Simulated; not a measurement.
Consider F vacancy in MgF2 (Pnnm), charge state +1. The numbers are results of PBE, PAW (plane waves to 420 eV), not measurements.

72-site cell at the relaxed PBE lattice, the Γ point alone, smearing 0.01 eV, spin-restricted, no finite-size correction. No zero-point or tunnelling terms. The charge state is imposed; whether it is stable for some Fermi level was not computed. Forms of the defect that were not tried may lie lower.

Barriers: single points on a 2×2×2 k-point mesh shifted by half a step at the bands' geometries.

Relaxed starting cell (atoms counted from 1):

```xyz
71
Lattice="9.3918 0.0000 0.0000 0.0000 9.4009 0.0000 0.0000 0.0000 9.2787" Properties=species:S:1:pos:R:3 pbc="T T T"
Mg     2.1559     2.5427     1.5481
Mg     2.3619     2.3360     4.6333
Mg     2.3612     2.3366     7.7416
Mg     2.3293     7.0545     1.5480
Mg     2.3324     7.0586     4.6442
Mg     2.3322     7.0585     7.7309
Mg     7.0390     2.3682     1.5480
Mg     7.0350     2.3648     4.6439
Mg     7.0350     2.3647     7.7306
Mg     7.0241     7.0704     1.5477
Mg     7.0787     7.0158     4.6654
Mg     7.0780     7.0167     7.7093
Mg    -0.0078     0.0012     0.0048
Mg    -0.0082     0.0015     3.0912
Mg    -0.0041     0.0111     6.1873
Mg    -0.0530     4.7529    -0.0154
Mg    -0.0522     4.7518     3.1115
Mg     0.0351     4.6642     6.1873
Mg     4.8282    -0.1328    -0.1557
Mg     4.8309    -0.1358     3.2516
Mg     4.6777     0.0167     6.1871
Mg     4.6949     4.7076     0.0048
Mg     4.6942     4.7087     3.0915
Mg     4.6848     4.7047     6.1876
F      3.7968     0.8964     4.6074
F      3.7961     0.8972     7.7652
F      3.7470     5.6210     1.5473
F      3.7555     5.6246     4.6271
F      3.7555     5.6242     7.7485
F      8.4688     0.9470     1.5477
F      8.4674     0.9397     4.6268
F      8.4663     0.9389     7.7482
F      8.4253     5.6653     1.5485
F      8.4761     5.6142     4.6599
F      8.4763     5.6147     7.7143
F      0.8245     3.8765     1.5474
F      0.9363     3.7633     4.6012
F      0.9370     3.7642     7.7737
F      0.9030     8.4739     1.5482
F      0.9246     8.4972     4.6294
F      0.9241     8.4971     7.7446
F      5.6231     3.7976     1.5489
F      5.6003     3.7770     4.6300
F      5.6003     3.7766     7.7447
F      5.5154     8.5835     1.5467
F      5.6655     8.4307     4.7453
F      5.6656     8.4321     7.6312
F      1.4888     1.4044     0.0681
F      1.4897     1.4034     3.0270
F      1.4453     1.4212     6.1874
F      1.4146     6.1528    -0.0014
F      1.4149     6.1523     3.0973
F      1.4270     6.1209     6.1873
F      6.0512     1.4193     0.0289
F      6.0539     1.4170     3.0688
F      6.1057     1.4355     6.1873
F      6.0860     6.1803     0.0030
F      6.0851     6.1816     3.0928
F      6.1391     6.0889     6.1876
F      3.2958     3.2062     0.0683
F      3.2937     3.2088     3.0288
F      3.2772     3.2520     6.1872
F      3.2794     8.0407     0.0293
F      3.2818     8.0378     3.0669
F      3.2624     7.9868     6.1876
F      7.9420     3.2814    -0.0013
F      7.9422     3.2813     3.0973
F      7.9735     3.2695     6.1876
F      7.9149     8.0073     0.0029
F      7.9136     8.0084     3.0931
F      8.0067     7.9543     6.1871
```
Cell charge +1.

End state 1 differs by these moves (Å; atoms that move under 0.08 Å are left out):

```tsv
atom	element	Δx	Δy	Δz
1	Mg	0.32	-0.05	0.15
3	Mg	0.12	0.16	-0.17
11	Mg	0.00	0.08	-0.03
12	Mg	-0.09	0.00	0.00
13	Mg	-0.18	-0.18	-0.01
19	Mg	-0.14	0.13	0.15
20	Mg	-0.14	0.13	-0.16
26	F	-0.09	0.05	-0.01
30	F	0.06	0.01	-0.07
32	F	0.07	0.02	0.05
36	F	0.11	-0.15	-0.03
39	F	0.04	0.08	-0.07
41	F	0.02	0.06	0.05
45	F	0.08	-0.10	0.00
46	F	-0.04	0.06	-0.11
47	F	-0.07	0.05	0.10
48	F	2.21	-0.46	1.45
49	F	-0.04	0.06	0.03
57	F	-0.01	-0.08	0.00
60	F	-0.13	-0.03	-0.07
61	F	0.02	0.12	0.17
62	F	0.04	0.08	-0.11
63	F	0.00	-0.07	-0.03
69	F	-0.05	-0.12	0.00
```

### Question
Estimate the forward and backward barriers to end state 1 that PBE, PAW returns for this input.

### Answer
forward 0.71 eV, backward 0.71 eV; at the saddle point atom 48 has neighbours Mg at 1.91, Mg at 2.30 Å. The saddle point's order was not checked.

End state 2 differs by these moves (Å; atoms that move under 0.08 Å are left out):

```csv
atom,element,Δx,Δy,Δz
1,Mg,0.18,-0.19,-0.01
4,Mg,-0.13,-0.14,0.16
6,Mg,-0.13,-0.15,-0.16
17,Mg,0.00,-0.09,0.01
18,Mg,-0.08,0.00,-0.03
19,Mg,0.05,0.32,0.16
20,Mg,-0.16,0.12,-0.17
33,F,0.08,-0.01,0.00
36,F,0.12,-0.05,0.00
39,F,0.08,-0.01,-0.03
45,F,0.03,-0.13,-0.07
46,F,-0.08,0.04,-0.11
47,F,-0.12,0.02,0.17
48,F,-0.08,0.04,-0.07
49,F,-0.06,0.02,0.05
51,F,0.10,0.08,0.00
52,F,-0.05,-0.07,0.10
53,F,-0.06,-0.04,-0.11
54,F,0.15,0.11,-0.03
60,F,-0.01,0.06,-0.07
61,F,-0.02,0.06,0.05
63,F,0.46,2.21,1.45
64,F,-0.05,-0.09,-0.01
```

### Question
Give the forward and backward barriers to end state 2 at the level PBE, PAW.

### Answer
forward 0.71 eV, backward 0.71 eV; at the saddle point atom 63 has neighbours Mg at 1.91, Mg at 2.30 Å. The saddle point's order was not checked.

End state 3 differs by these moves (Å; atoms that move under 0.08 Å are left out):

```tsv
atom	element	Δx	Δy	Δz
1	Mg	0.20	-0.20	0.00
2	Mg	-0.06	0.06	0.03
3	Mg	-0.06	0.06	-0.03
10	Mg	0.20	-0.20	0.00
11	Mg	-0.06	0.06	-0.03
12	Mg	-0.06	0.06	0.03
16	Mg	0.09	-0.09	0.00
17	Mg	0.09	-0.09	0.00
18	Mg	-0.08	0.08	0.00
19	Mg	-0.28	0.28	0.00
20	Mg	-0.28	0.28	0.00
25	F	-0.08	0.08	0.14
26	F	-0.08	0.08	-0.14
33	F	0.13	-0.13	0.00
36	F	0.13	-0.13	0.00
45	F	-1.65	1.65	0.00
46	F	-0.08	0.08	-0.14
47	F	-0.08	0.08	0.14
50	F	-0.07	0.04	0.00
59	F	-0.04	0.07	0.00
62	F	-0.04	0.07	0.00
71	F	-0.07	0.04	0.00
```

### Question
What is the computed forward and backward barriers to end state 3 (PBE, PAW)?

### Answer
forward 0.54 eV, backward 0.54 eV; at the saddle point atom 45 has neighbours 2 Mg at 1.81 Å. The saddle point's order was not checked, and it lies on a symmetry element of the cell, where a band can be held.

End state 4 differs by these moves (Å; atoms that move under 0.08 Å are left out):

| atom | element | Δx | Δy | Δz |
|---|---|---|---|---|
| 1 | Mg | 0.21 | -0.21 | 0.01 |
| 2 | Mg | -0.21 | 0.21 | 0.01 |
| 10 | Mg | 0.05 | -0.05 | -0.02 |
| 11 | Mg | -0.05 | 0.05 | -0.02 |
| 16 | Mg | 0.09 | -0.09 | 0.02 |
| 18 | Mg | -0.09 | 0.09 | 0.02 |
| 19 | Mg | -0.15 | 0.15 | 0.16 |
| 20 | Mg | 0.00 | 0.00 | -0.31 |
| 21 | Mg | 0.15 | -0.15 | 0.16 |
| 25 | F | 0.00 | 0.00 | -3.02 |
| 36 | F | 0.11 | -0.11 | 0.04 |
| 37 | F | -0.11 | 0.11 | 0.04 |
| 45 | F | 0.15 | -0.15 | -0.10 |
| 46 | F | -0.15 | 0.15 | -0.10 |
| 47 | F | 0.00 | 0.00 | 0.21 |
| 49 | F | 0.00 | 0.00 | 0.14 |
| 57 | F | 0.05 | -0.09 | 0.00 |
| 59 | F | -0.05 | 0.09 | 0.00 |
| 60 | F | -0.02 | 0.05 | -0.06 |
| 61 | F | 0.00 | 0.00 | 0.13 |
| 62 | F | 0.02 | -0.05 | -0.06 |
| 69 | F | 0.09 | -0.05 | 0.00 |
| 71 | F | -0.09 | 0.05 | 0.00 |

### Question
Predict the forward and backward barriers to end state 4 from PBE, PAW.

### Answer
forward 1.17 eV, backward 1.17 eV; at the saddle point atom 25 has neighbours 2 F at 2.44; Mg at 1.89, 2 Mg at 2.30 Å. The saddle point's order was not checked, and it lies on a symmetry element of the cell, where a band can be held.
